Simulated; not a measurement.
Start from AlN in the wurtzite structure (space group P6_3mc, No. 186; a = 3.1138 Å, c = 4.9836 Å).

The other end (x = 1) is AlAs in the wurtzite structure (space group P6_3mc, No. 186; a model cell, its experimental status unchecked): 22.84 Å³/atom, gap 1.64 eV; this end may not be an ambient phase.

Computed with PBEsol (plane waves to 420 eV, PAW, spin-orbit coupling left out).

Before the change:

```
Quantity           Result
---------------  --------
Volume per atom  10.46 Å³
```

Modification: As replaces 83.3 % of the N, ordered in a cell of 12 atoms (starting symmetry Cm) and fully relaxed.

Starting cell:

```
CELL_PARAMETERS angstrom
     -3.91379     0.00000     0.00000
      0.00000     0.00000    -6.26391
      1.95690   -10.16833     0.00000
ATOMIC_POSITIONS crystal
  Al 0.88889 0.00359 0.77778
  Al 0.22222 0.00359 0.44444
  Al 0.55556 0.00359 0.11111
  Al 0.44444 0.50359 0.88889
  Al 0.77778 0.50359 0.55556
  Al 0.11111 0.50359 0.22222
  As 0.88889 0.62161 0.77778
  As 0.22222 0.62161 0.44444
  As 0.55556 0.62161 0.11111
  As 0.44444 0.12161 0.88889
  As 0.77778 0.12161 0.55556
  N  0.11111 0.12161 0.22222
```

Question: What does the calculation give for the mixing energy and volume per atom after the change?

Answer: The mixing energy is +0.16 eV/atom (to 0.01 eV only: unlike meshes or grids) (against an end that may be hypothetical); the volume per atom increases by 9.78 Å³ to 20.24 Å³.

These are small ordered cells, not random alloys; other orderings at the same x differ. No phonon test of stability was made. All final runs are without spin polarisation. This is not the structure that AlAs has at room temperature and ambient pressure. The zero or small gap of Al6As5N can change with the level of theory.

The program is a quantum-chemistry and plane-wave code.
